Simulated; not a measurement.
Level of theory: PBE (plane waves to 420 eV, PAW).

Plane-averaged electrostatic potential energy along the normal, in eV from the Fermi level, for a constructed model of the (100) surface of fcc Rh, a layer of Cr in place of the second plane (bottom of the slab: a bare face, its two planes held):

(z (Å), V (eV)): (3.76, 5.00); (4.04, 5.00); (4.33, 5.00); (4.62, 5.00); (4.91, 5.00); (5.20, 4.99); (5.49, 4.96); (5.78, 4.92); (6.07, 4.82); (6.36, 4.62); (6.64, 4.19); (6.93, 3.27); (7.22, 1.21); (7.51, -4.56); (7.80, -13.92); (8.09, -20.54); (8.38, -20.50); (8.67, -14.01); (8.96, -5.58); (9.24, -2.92); (9.53, -8.96); (9.82, -17.58); (10.11, -21.74); (10.40, -19.19); (10.69, -11.28); (10.98, -4.17); (11.27, -5.36); (11.56, -13.40); (11.84, -20.34); (12.13, -21.21); (12.42, -15.51); (12.71, -6.68); (13.00, -2.03); (13.29, -5.35); (13.58, -13.97); (13.87, -20.67); (14.16, -21.07); (14.44, -15.09); (14.73, -7.00); (15.02, -4.97); (15.31, -8.97); (15.60, -12.18); (15.89, -12.69); (16.18, -10.49); (16.47, -6.82); (16.76, -8.02); (17.04, -15.59); (17.33, -21.13); (17.62, -20.25); (17.91, -13.10); (18.20, -3.95); (18.49, 1.19); (18.78, 3.04); (19.07, 3.89); (19.36, 4.29); (19.64, 4.48); (19.93, 4.58); (20.22, 4.62); (20.51, 4.64); (20.80, 4.66); (21.09, 4.66); (21.38, 4.66); (21.67, 4.66)

Slab: 6 atoms, 9.5 Å thick at the start (thin: gaps and levels are the slab's own); k 14x14x1, smearing 0.1 eV, dipole-corrected; 2 atoms held, the rest relaxed; held to the start's symmetry, so lower structures may exist; spin-polarised, no spin-orbit, no U. The starting moment vanished. It is one candidate, not shown to be the stable structure of the face.

Problem. The surface cell has an area of 7.33 Å². What dipole along the normal does the step between the two vacuum levels imply?

Solution. the top vacuum level lies 0.34 eV below the bottom one; p = −ε₀ A ΔV (ε₀ = 0.005526 e/(V·Å)) gives 0.01 e·Å a cell.
